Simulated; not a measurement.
Starting geometry of a relaxation of a model of amorphous Ge₁₂Ti₁₀O₄₄, as a machine-learned potential (CHGNet) left it. It is a model cell: composition and starting density were chosen by hand, and all elements were melted together.

```yaml
crystal:
  lattice:
    - [9.75889, 0.00000, 0.00000]
    - [0.00000, 9.75889, 0.00000]
    - [0.00000, 0.00000, 9.75889]
  atoms:
    - { symbol: Ge, position: [0.22074, 0.73554, 0.83892] }
    - { symbol: Ge, position: [0.61144, 0.24566, 0.73149] }
    - { symbol: Ge, position: [0.07667, 0.38262, 0.70093] }
    - { symbol: Ge, position: [0.26072, 0.84148, 0.53968] }
    - { symbol: Ge, position: [0.02813, 0.64002, 0.58204] }
    - { symbol: Ge, position: [0.51197, 0.50103, 0.30756] }
    - { symbol: Ge, position: [0.54199, 0.31406, 0.05509] }
    - { symbol: Ge, position: [0.94922, 0.56878, 0.25325] }
    - { symbol: Ge, position: [0.09719, 0.99868, 0.29325] }
    - { symbol: Ge, position: [0.83000, 0.86438, 0.37419] }
    - { symbol: Ge, position: [0.36676, 0.30818, 0.53872] }
    - { symbol: Ge, position: [0.80596, 0.06188, 0.90145] }
    - { symbol: Ti, position: [0.63438, 0.01947, 0.17370] }
    - { symbol: Ti, position: [0.44018, 0.74730, 0.06518] }
    - { symbol: Ti, position: [0.41562, 0.03601, 0.93773] }
    - { symbol: Ti, position: [0.94986, 0.82126, 0.04634] }
    - { symbol: Ti, position: [0.77403, 0.43147, 0.47294] }
    - { symbol: Ti, position: [0.09448, 0.19293, 0.99979] }
    - { symbol: Ti, position: [0.51551, 0.54790, 0.80065] }
    - { symbol: Ti, position: [0.23156, 0.49115, 0.11386] }
    - { symbol: Ti, position: [0.74038, 0.80074, 0.69038] }
    - { symbol: Ti, position: [0.51809, 0.98806, 0.43727] }
    - { symbol: O, position: [0.95437, 0.98932, 0.40988] }
    - { symbol: O, position: [0.43397, 0.14686, 0.50495] }
    - { symbol: O, position: [0.70156, 0.87559, 0.50782] }
    - { symbol: O, position: [0.94370, 0.46734, 0.58029] }
    - { symbol: O, position: [0.63551, 0.55290, 0.42977] }
    - { symbol: O, position: [0.19096, 0.30657, 0.58343] }
    - { symbol: O, position: [0.97048, 0.03138, 0.97164] }
    - { symbol: O, position: [0.26057, 0.64351, 0.00679] }
    - { symbol: O, position: [0.37762, 0.40966, 0.38939] }
    - { symbol: O, position: [0.38188, 0.39418, 0.05277] }
    - { symbol: O, position: [0.25194, 0.13248, 0.93390] }
    - { symbol: O, position: [0.65499, 0.63827, 0.71380] }
    - { symbol: O, position: [0.91324, 0.75895, 0.65200] }
    - { symbol: O, position: [0.07458, 0.85405, 0.18309] }
    - { symbol: O, position: [0.42092, 0.63164, 0.22412] }
    - { symbol: O, position: [0.90233, 0.68896, 0.39436] }
    - { symbol: O, position: [0.32674, 0.86279, 0.93563] }
    - { symbol: O, position: [0.77138, 0.88342, 0.86042] }
    - { symbol: O, position: [0.54823, 0.90372, 0.02662] }
    - { symbol: O, position: [0.48278, 0.91875, 0.27103] }
    - { symbol: O, position: [0.72476, 0.14069, 0.04296] }
    - { symbol: O, position: [0.50382, 0.10619, 0.78899] }
    - { symbol: O, position: [0.54459, 0.63022, 0.96973] }
    - { symbol: O, position: [0.43989, 0.84828, 0.54885] }
    - { symbol: O, position: [0.11199, 0.56157, 0.73590] }
    - { symbol: O, position: [0.61461, 0.36311, 0.88724] }
    - { symbol: O, position: [0.61630, 0.39357, 0.20071] }
    - { symbol: O, position: [0.10535, 0.37927, 0.04409] }
    - { symbol: O, position: [0.18719, 0.86170, 0.70313] }
    - { symbol: O, position: [0.46377, 0.37288, 0.68357] }
    - { symbol: O, position: [0.05015, 0.76394, 0.90949] }
    - { symbol: O, position: [0.47847, 0.14548, 0.09231] }
    - { symbol: O, position: [0.17297, 0.68828, 0.48540] }
    - { symbol: O, position: [0.66580, 0.08498, 0.34293] }
    - { symbol: O, position: [0.23235, 0.96877, 0.41053] }
    - { symbol: O, position: [0.68958, 0.29946, 0.56692] }
    - { symbol: O, position: [0.10705, 0.14459, 0.19061] }
    - { symbol: O, position: [0.12515, 0.54428, 0.26308] }
    - { symbol: O, position: [0.01825, 0.27085, 0.82125] }
    - { symbol: O, position: [0.86838, 0.41635, 0.31299] }
    - { symbol: O, position: [0.89134, 0.64431, 0.10189] }
    - { symbol: O, position: [0.36504, 0.64012, 0.75689] }
    - { symbol: O, position: [0.78311, 0.88227, 0.19736] }
    - { symbol: O, position: [0.77251, 0.15124, 0.75101] }
```

Method: PBE, scalar-relativistic without spin-orbit coupling (plane waves to 420 eV, PAW). Sampling: the zone centre alone; Fermi-Dirac width 0.02 eV; no spin polarisation. The cell may change its volume, not its shape.

Neighbours within Ge-Ge 2.81 Å, Ge-Ti 2.88 Å, Ge-O 2.26 Å, Ti-Ti 3.12 Å, Ti-O 2.44 Å, O-O 1.58 Å count as bonded. Two cations that share two anions don't count as bonded, nor two that share one unless they lie closer than Ge-Ge 2.57 Å, Ge-Ti 2.80 Å, Ti-Ti 3.04 Å.

### Question
What does the relaxation do?

### Answer
The energy falls by 10 meV/atom in 21 steps, and the largest force component goes from 0.52 to 0.013 eV/Å. Self-consistency was reached. The volume changes by +3.1 %, to 958.6 Å³ (the energy change holds a step of up to some meV/atom where a fresh plane-wave basis is taken at the new cell). Stress components of up to 2.1 GPa stay. Mean coordination at one set of cut-offs (metal atoms count anions alone where O, N, F or Cl are present): Ge 4.33 to 4.33, Ti 4.80 to 4.70, O 2.27 to 2.25.

### Question
Which 12 atoms move most, and how (Å, apart from the cell's own change and a common shift)?

### Answer

```tsv
atom	dx	dy	dz
O51	-0.16	-0.47	-0.17
O32	-0.18	-0.03	0.41
Ge5	0.32	0.14	0.28
O58	0.14	0.31	0.26
Ti17	0.04	0.33	0.25
O37	0.30	0.25	0.00
O42	-0.13	0.34	0.12
Ti20	-0.26	-0.10	-0.11
O47	0.23	-0.07	0.15
O26	0.19	0.18	0.10
O61	0.13	-0.16	-0.18
O50	-0.15	-0.11	-0.18
```
